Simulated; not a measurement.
Start of a relaxation of MoSi2 (hypothetical TiSi2 (C54) type start, 48-atom cell; real MoSi2 is tetragonal, C11b type), prepared with a machine-learned potential:

```yaml
crystal:
  lattice:
    - [9.25603, 0.00000, 0.00000]
    - [2.31401, 8.01671, 4.38783]
    - [2.31401, -8.01671, 4.38783]
  atoms:
    - { symbol: Mo, position: [0.75000, 0.00000, 0.00000] }
    - { symbol: Mo, position: [0.50000, 0.75000, 0.25000] }
    - { symbol: Mo, position: [0.25000, 0.00000, 0.00000] }
    - { symbol: Mo, position: [0.50000, 0.25000, 0.75000] }
    - { symbol: Mo, position: [0.75000, 0.50000, 0.50000] }
    - { symbol: Mo, position: [0.00000, 0.75000, 0.25000] }
    - { symbol: Mo, position: [0.00000, 0.25000, 0.75000] }
    - { symbol: Mo, position: [0.25000, 0.50000, 0.50000] }
    - { symbol: Mo, position: [0.75000, 0.37500, 0.12500] }
    - { symbol: Mo, position: [0.50000, 0.12500, 0.37500] }
    - { symbol: Mo, position: [0.25000, 0.37500, 0.12500] }
    - { symbol: Mo, position: [0.50000, 0.62500, 0.87500] }
    - { symbol: Mo, position: [0.75000, 0.87500, 0.62500] }
    - { symbol: Mo, position: [0.00000, 0.12500, 0.37500] }
    - { symbol: Mo, position: [0.00000, 0.62500, 0.87500] }
    - { symbol: Mo, position: [0.25000, 0.87500, 0.62500] }
    - { symbol: Si, position: [0.75000, 0.17111, 0.82889] }
    - { symbol: Si, position: [0.50000, 0.92111, 0.07889] }
    - { symbol: Si, position: [0.25000, 0.17111, 0.82889] }
    - { symbol: Si, position: [0.50000, 0.42111, 0.57889] }
    - { symbol: Si, position: [0.75000, 0.67111, 0.32889] }
    - { symbol: Si, position: [0.00000, 0.92111, 0.07889] }
    - { symbol: Si, position: [0.00000, 0.42111, 0.57889] }
    - { symbol: Si, position: [0.25000, 0.67111, 0.32889] }
    - { symbol: Si, position: [0.75000, 0.82889, 0.17111] }
    - { symbol: Si, position: [0.50000, 0.57889, 0.42111] }
    - { symbol: Si, position: [0.25000, 0.82889, 0.17111] }
    - { symbol: Si, position: [0.50000, 0.07889, 0.92111] }
    - { symbol: Si, position: [0.75000, 0.32889, 0.67111] }
    - { symbol: Si, position: [0.00000, 0.57889, 0.42111] }
    - { symbol: Si, position: [0.00000, 0.07889, 0.92111] }
    - { symbol: Si, position: [0.25000, 0.32889, 0.67111] }
    - { symbol: Si, position: [0.75000, 0.70389, 0.79611] }
    - { symbol: Si, position: [0.50000, 0.45389, 0.04611] }
    - { symbol: Si, position: [0.25000, 0.70389, 0.79611] }
    - { symbol: Si, position: [0.50000, 0.95389, 0.54611] }
    - { symbol: Si, position: [0.75000, 0.20389, 0.29611] }
    - { symbol: Si, position: [0.00000, 0.45389, 0.04611] }
    - { symbol: Si, position: [0.00000, 0.95389, 0.54611] }
    - { symbol: Si, position: [0.25000, 0.20389, 0.29611] }
    - { symbol: Si, position: [0.75000, 0.54611, 0.95389] }
    - { symbol: Si, position: [0.50000, 0.29611, 0.20389] }
    - { symbol: Si, position: [0.25000, 0.54611, 0.95389] }
    - { symbol: Si, position: [0.50000, 0.79611, 0.70389] }
    - { symbol: Si, position: [0.75000, 0.04611, 0.45389] }
    - { symbol: Si, position: [0.00000, 0.29611, 0.20389] }
    - { symbol: Si, position: [0.00000, 0.79611, 0.70389] }
    - { symbol: Si, position: [0.25000, 0.04611, 0.45389] }
```

Level of theory: PBE (plane waves to 420 eV, PAW). No spin–orbit coupling; the runs are not spin-polarised. Its k-point mesh 4×4×4, Fermi–Dirac width 0.05 eV.

Held fixed: nothing of the cell; free forces relaxed under 0.03 eV/Å.

Q: What does it relax into, and how much energy is released?

A: The energy falls by 0.413 eV, and the end has space group Fddd, which the start had and the run cannot lower.

```yaml
crystal:
  lattice:
    - [9.21438, 0.00000, 0.00004]
    - [2.30361, 8.06058, 4.38128]
    - [2.30361, -8.06058, 4.38128]
  atoms:
    - { symbol: Mo, position: [0.75000, 0.99999, 0.00001] }
    - { symbol: Mo, position: [0.50000, 0.74999, 0.25001] }
    - { symbol: Mo, position: [0.25000, 0.99999, 0.00001] }
    - { symbol: Mo, position: [0.50000, 0.24999, 0.75001] }
    - { symbol: Mo, position: [0.75000, 0.49999, 0.50001] }
    - { symbol: Mo, position: [0.00000, 0.74999, 0.25001] }
    - { symbol: Mo, position: [0.00000, 0.24999, 0.75001] }
    - { symbol: Mo, position: [0.25000, 0.49999, 0.50001] }
    - { symbol: Mo, position: [0.75000, 0.37501, 0.12499] }
    - { symbol: Mo, position: [0.50000, 0.12501, 0.37499] }
    - { symbol: Mo, position: [0.25000, 0.37501, 0.12499] }
    - { symbol: Mo, position: [0.50000, 0.62501, 0.87499] }
    - { symbol: Mo, position: [0.75000, 0.87501, 0.62499] }
    - { symbol: Mo, position: [0.00000, 0.12501, 0.37499] }
    - { symbol: Mo, position: [0.00000, 0.62501, 0.87499] }
    - { symbol: Mo, position: [0.25000, 0.87501, 0.62499] }
    - { symbol: Si, position: [0.75000, 0.16835, 0.83165] }
    - { symbol: Si, position: [0.50000, 0.91835, 0.08165] }
    - { symbol: Si, position: [0.25000, 0.16835, 0.83165] }
    - { symbol: Si, position: [0.50000, 0.41835, 0.58165] }
    - { symbol: Si, position: [0.75000, 0.66835, 0.33165] }
    - { symbol: Si, position: [0.00000, 0.91835, 0.08165] }
    - { symbol: Si, position: [0.00000, 0.41835, 0.58165] }
    - { symbol: Si, position: [0.25000, 0.66835, 0.33165] }
    - { symbol: Si, position: [0.75000, 0.83164, 0.16836] }
    - { symbol: Si, position: [0.50000, 0.58164, 0.41836] }
    - { symbol: Si, position: [0.25000, 0.83164, 0.16836] }
    - { symbol: Si, position: [0.50000, 0.08164, 0.91836] }
    - { symbol: Si, position: [0.75000, 0.33164, 0.66836] }
    - { symbol: Si, position: [0.00000, 0.58164, 0.41836] }
    - { symbol: Si, position: [0.00000, 0.08164, 0.91836] }
    - { symbol: Si, position: [0.25000, 0.33164, 0.66836] }
    - { symbol: Si, position: [0.75000, 0.70665, 0.79335] }
    - { symbol: Si, position: [0.50000, 0.45665, 0.04335] }
    - { symbol: Si, position: [0.25000, 0.70665, 0.79335] }
    - { symbol: Si, position: [0.50000, 0.95665, 0.54335] }
    - { symbol: Si, position: [0.75000, 0.20665, 0.29335] }
    - { symbol: Si, position: [0.00000, 0.45665, 0.04335] }
    - { symbol: Si, position: [0.00000, 0.95665, 0.54335] }
    - { symbol: Si, position: [0.25000, 0.20665, 0.29335] }
    - { symbol: Si, position: [0.75000, 0.54336, 0.95664] }
    - { symbol: Si, position: [0.50000, 0.29336, 0.20664] }
    - { symbol: Si, position: [0.25000, 0.54336, 0.95664] }
    - { symbol: Si, position: [0.50000, 0.79336, 0.70664] }
    - { symbol: Si, position: [0.75000, 0.04336, 0.45664] }
    - { symbol: Si, position: [0.00000, 0.29336, 0.20664] }
    - { symbol: Si, position: [0.00000, 0.79336, 0.70664] }
    - { symbol: Si, position: [0.25000, 0.04336, 0.45664] }
```
